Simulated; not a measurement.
A working input for Rb2GaCuI6 (Fm-3m, 10 atoms in the cell) (DFT, PBE, plane waves, default PAW files):

Input:
```yaml
# Rb2GaCuI6
crystal:
  lattice:
    - [0.000000, 5.475896, 5.475896]
    - [5.475896, 0.000000, 5.475896]
    - [5.475896, 5.475896, 0.000000]
  atoms:
    - { symbol: Rb, position: [0.250000, 0.250000, 0.250000] }
    - { symbol: Rb, position: [0.750000, 0.750000, 0.750000] }
    - { symbol: Cu, position: [0.500000, 0.500000, 0.500000] }
    - { symbol: Ga, position: [0.000000, 0.000000, 0.000000] }
    - { symbol: I, position: [0.749100, 0.250900, 0.250900] }
    - { symbol: I, position: [0.250900, 0.749100, 0.749100] }
    - { symbol: I, position: [0.250900, 0.749100, 0.250900] }
    - { symbol: I, position: [0.749100, 0.250900, 0.749100] }
    - { symbol: I, position: [0.250900, 0.250900, 0.749100] }
    - { symbol: I, position: [0.749100, 0.749100, 0.250900] }
kpoints:
  mp_grid: { grid: [4, 4, 4] }
hamiltonian:
  xc: pbe
  pseudopotentials: { kind: paw }
scf:
  occupations: { method: fermi_dirac, width: 0.1 eV }
output:
  forces: true
  eigenvalues: true
  stress: true
```

The run converged in 9 iterations: free energy E − TS (on the zero of these files) -62027.0733 eV; Fermi level (on the code's own zero) 6.95 eV; pressure 4.36 GPa; largest force (vector length) 0.237 eV/Å. Each of these slips is then made, one at a time:

(1)
```diff
-  xc: pbe
+  xc: pbe-sol
```

(2)
```diff
-  occupations: { method: fermi_dirac, width: 0.1 eV }
+  occupations: { method: fixed }
```

Task: How does each altered input end?

Result: 
(1) A value that the program does not know. The program stopped before any SCF iteration.
```
Error: YAML parse error: error: line 21 column 7: hamiltonian.xc: unknown variant `pbe-sol`, expected one of `lda`, `lda-pw`, `pw92`, `pbe`, `pbesol`, `rpbe`, `revpbe`, `blyp`, `pbe0`, `revpbe0`, `b3lyp`, `b3lyp5`, `hse06`, `wpbeh`, `hiss`, `lc_wpbe`, `cam_b3lyp`, `hf`, `r2scan`, `r2scanh`, `r2scan0`, `r2scan50`
  --> <input>:21:7
   |
1 [...]
```

(2) Fixed (insulator-type) occupations where the bands overlap at this level. The run converged in 9 iterations without an error; against the sound input the free energy rises by 10.7 meV/atom, the pressure moves little (4.36 to 4.39 GPa) and the largest force moves little (0.237 to 0.231 eV/Å). The full log also holds (shortened here): “WARN: iter 1: σ=0 fill of 76 bands saw a band overlap (occupied 7.0408 eV > unoccupied 6.7302 eV) — on an unconverged iterate often a transient of an (band_overlap_at_count)”.

The starting cell was generated: these elements placed on a structure prototype, without a prior relaxation; it need not be a known phase or ordering of this composition. Spin polarisation is off. In the base run, with a pressure of about 4 GPa the cell is away from its equilibrium volume at this level. The program's pressure includes its estimate of the finite-basis (Pulay) stress. The run gives no clean gap (levels at the Fermi energy touch, overlap or are partly filled at this smearing), which alone does not show that the compound is a metal.

Left out of this page: 4 runs of the series outside the window shown, repeating another row's setting, or not comparable; 1 run of the series stopped by limits of time or memory.
